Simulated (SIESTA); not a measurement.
Several settings converged on a (110) slab of AlSb (cut from a parent of space group no. 216; 8 atoms in the cell)

```yaml
crystal:
  lattice:
    - [6.12158, 0.00000, 0.00000]
    - [0.00000, 4.32861, 0.00000]
    - [0.00000, 0.00000, 20.49289]
  atoms:
    - { symbol: Al, position: [0.00000, 0.25000, 0.44719] }
    - { symbol: Al, position: [0.50000, 0.75000, 0.34158] }
    - { symbol: Al, position: [0.00000, 0.25000, 0.65842] }
    - { symbol: Al, position: [0.50000, 0.75000, 0.55281] }
    - { symbol: Sb, position: [0.25000, 0.25000, 0.34158] }
    - { symbol: Sb, position: [0.75000, 0.75000, 0.44719] }
    - { symbol: Sb, position: [0.25000, 0.25000, 0.55281] }
    - { symbol: Sb, position: [0.75000, 0.75000, 0.65842] }
```

Base method: GGA PBE, numerical atomic orbitals DZP, PseudoDojo PBE standard norm-conserving potentials (rewritten from UPF to PSML) (SIESTA).

Base settings: XC.functional = GGA; XC.authors = PBE; potentials = PseudoDojo PBE standard; PAO.BasisSize = DZP; PAO.EnergyShift = 0.01 Ry; MeshCutoff = 400 Ry; kgrid.MonkhorstPack = 2 3 1; OccupationFunction = FD; ElectronicTemperature = 10 meV; MaxSCFIterations = 150.

Core times come from one kind of shared machine, to one figure; runs under 30 s give none.

**The vacuum**

The mesh stays at the base's, so the ladder's end is converged at best in this setting alone.

Only quantities that move along the ladder and can be compared are tabulated; forces are left out, as grid noise moves with the cell; the gap is left out on so coarse a mesh.

| vacuum between outermost atoms (Å) | free energy less the last step's (meV/atom) | core time / last (rough) |
|---|---|---|
| 3.0 | -182.05 | 0.9 |
| 4.0 | -41.61 | 1.0 |
| 5.0 | -11.78 | 0.9 |
| 6.0 | -1.31 | 0.9 |
| 7.0 | 0.09 | 0.9 |
| 8.0 | -0.09 | 0.9 |
| 10.0 | -0.05 | 0.9 |
| 12.0 | 0.10 | 1 |
| 14.0 | -0.03 | 0.9 |
| 17.0 | -0.01 | 0.9 |
| 20.0 | -0.05 | 0.9 |
| 25.0 | -0.03 | 1 |
| 30.0 | 0.00 | 1 |

Smallest vacuum between outermost atoms (Å) that holds the free energy within 0.5 meV/atom of the last step, with all finer ones: 7.0; the step before is off by 1.3 meV/atom.

**The k-point mesh**

Only quantities that move along the ladder and can be compared are tabulated.

```tsv
kgrid.MonkhorstPack	free energy less the last step's (meV/atom)	largest difference of a force vector from the last step's (eV/Å)	core time / last (rough)
1 2 1	159.11	0.516	1.0
2 2 1	152.64	0.236	0.8
2 3 1	41.15	0.055	0.8
3 4 1	12.21	0.031	0.9
4 5 1	4.06	0.015	0.9
4 6 1	1.29	0.008	0.9
5 7 1	0.51	0.004	0.9
6 8 1	0.22	0.002	0.9
7 9 1	0.12	0.001	0.9
8 11 1	0.01	0.000	0.9
9 12 1	0.01	0.000	1
10 14 1	0.00	0.000	1
```

Coarsest kgrid.MonkhorstPack that holds the forces within 0.005 eV/Å of the last step, with all finer ones: 5 7 1; the step before is off by 0.008 eV/Å.

Coarsest kgrid.MonkhorstPack that holds the free energy within 1 meV/atom of the last step, with all finer ones: 5 7 1; the step before is off by 1.3 meV/atom.

**The cutoff of the real-space grid**

The mesh stays at the base's, so the ladder's end is converged at best in this setting alone.

Only quantities that move along the ladder and can be compared are tabulated; the gap is left out on so coarse a mesh.

| MeshCutoff | free energy less the last step's (meV/atom) | core time / last (rough) |
|---|---|---|
| 200 Ry (213 Ry used) | -6.88 | – |
| 240 Ry (243 Ry used) | -3.77 | 0.2 |
| 280 Ry (302 Ry used) | -2.49 | 0.3 |
| 340 Ry (369 Ry used) | -1.45 | 0.3 |
| 400 Ry (411 Ry used) | -0.92 | 0.4 |
| 480 Ry (531 Ry used) | -0.39 | 0.5 |
| 600 Ry (604 Ry used) | -0.20 | 0.7 |
| 800 Ry (853 Ry used) | 0.00 | 1 |

Coarsest MeshCutoff that holds the free energy within 2 meV/atom of the last step, with all finer ones: 340 Ry (369 Ry used), at about 0.3 of the last step's time; the step before is off by 2.5 meV/atom.

On the base run: the starting cell has typed, rounded lattice constants, without a prior relaxation at this level. The slab is cut from that crystal, and its faces are unrelaxed. Its lattice was rescaled by up to half a per cent. Values carry the incompleteness of an atom-centred basis. In the base run, forces exceed 1 eV/Å.

Left out of this page: 1 run of the series outside the window shown, repeating another row's setting, or not comparable.
